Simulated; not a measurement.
Start from Ag in the fcc (Cu type) structure (space group Fm-3m, No. 225; relaxed with 0.1 eV smearing).

```xyz
1
Lattice="0.0000 2.0742 2.0742 2.0742 0.0000 2.0742 2.0742 2.0742 0.0000" Properties=species:S:1:pos:R:3 pbc="T T T"
Ag     0.0000     0.0000     0.0000
```

Cartesian axes are those of the cell as printed.

Calculations: PBE, no SOC.

Strains are applied to the cell and any free atomic positions relax; under biaxial strain the out-of-plane vector relaxes too.

One change was made to it. Results:

The pressure (mean of the normal stresses, compression positive) goes from zero to -0.7 GPa; the shortest interatomic distance decreases by 2.1 pm (293.3 pm → 291.2 pm); the energy increases by 3.4 meV/atom.

Q: Which change produced these results?
(A) strain tensor (xx, yy, zz, yz, xz, xy) = (−0.98, +0.21, +1.67, +1.66, +0.55, +0.30) %
(B) uniaxial strain ε_zz = +0.14 %
(C) isotropic strain +3.79 %
(D) biaxial strain +1.56 %, plane normal [110], relaxed out of plane

A: A, strain tensor (xx, yy, zz, yz, xz, xy) = (−0.98, +0.21, +1.67, +1.66, +0.55, +0.30) %. For comparison, the shortest interatomic distance in the other runs: biaxial strain +1.56 %, plane normal [110], relaxed out of plane gives 289.0 pm; uniaxial strain ε_zz = +0.14 % gives 293.3 pm; isotropic strain +3.79 % gives 304.4 pm.

A biaxial case was relaxed in a doubled cell and then solved in the primitive one. No phonon test of stability was made.
